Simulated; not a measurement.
## (CaO)2/(NaF)14 rock salt (001) superlattice on CaO

A (001) superlattice of 2 layers of CaO and 14 of NaF (both in the rock salt type), in-plane lattice that of CaO; the cell holds Ca2O2Na14F14.

These are PBE (plane waves to 420 eV, PAW) values and carry that method's errors. Scalar-relativistic, without spin–orbit coupling; PBE gaps are too small against experiment. Its k-point mesh 7×7×1, Fermi–Dirac width 0.01 eV.

The period is 37.37 Å. The in-plane lattice vector is 3.416 Å, the strain of bulk NaF held on this lattice, in plane and along the normal is +2.78 %, then -1.28 % and the PBE gap of the superlattice over the mesh and listed points off it is 2.79 eV.

```xyz
32
Lattice="3.4162 0.0000 0.0000 0.0000 3.4162 0.0000 0.0000 0.0000 37.3701" Properties=species:S:1:pos:R:3 pbc="T T T"
Ca     0.0000     0.0000     0.0325
O      1.7081     1.7081     0.0404
Ca     1.7081     1.7081     2.4082
O      0.0000     0.0000     2.4003
Na     0.0000     0.0000     4.8058
F      1.7081     1.7081     4.8279
Na     1.7081     1.7081     7.1466
F      0.0000     0.0000     7.1419
Na     0.0000     0.0000     9.4640
F      1.7081     1.7081     9.4649
Na     1.7081     1.7081    11.7849
F      0.0000     0.0000    11.7847
Na     0.0000     0.0000    14.1050
F      1.7081     1.7081    14.1051
Na     1.7081     1.7081    16.4252
F      0.0000     0.0000    16.4252
Na     0.0000     0.0000    18.7453
F      1.7081     1.7081    18.7453
Na     1.7081     1.7081    21.0654
F      0.0000     0.0000    21.0654
Na     0.0000     0.0000    23.3856
F      1.7081     1.7081    23.3856
Na     1.7081     1.7081    25.7057
F      0.0000     0.0000    25.7057
Na     0.0000     0.0000    28.0259
F      1.7081     1.7081    28.0261
Na     1.7081     1.7081    30.3468
F      0.0000     0.0000    30.3458
Na     0.0000     0.0000    32.6642
F      1.7081     1.7081    32.6688
Na     1.7081     1.7081    35.0049
F      0.0000     0.0000    34.9829
```
